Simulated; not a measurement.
## Response to strain in ZnS

Consider ZnS in the wurtzite structure (space group P6_3mc, No. 186; a = 3.806 Å, c = 6.245 Å). Axes: x lies along a and z along c of the hexagonal cell.

Strains are applied to the cell and any free atomic positions relax.

Computed with an electronic-structure code, r2SCAN, PAW, cutoff 500 eV, no spin-orbit coupling.

Candidates:
(a) isotropic strain −1.24 %
(b) isotropic strain −2.71 %
(c) isotropic strain −2.62 %
(d) tensor shear ε_yz = −0.98 %

Notes on the quantities. energy relative to the base: free energy F.

**Question.** Order them by energy relative to the base, highest first.

**Answer.** (b) isotropic strain −2.71 % (+35 meV/atom), (c) isotropic strain −2.62 % (+32 meV/atom), (a) isotropic strain −1.24 % (+6.9 meV/atom), (d) tensor shear ε_yz = −0.98 % (+0.7 meV/atom)

Stability against distortions was not tested.
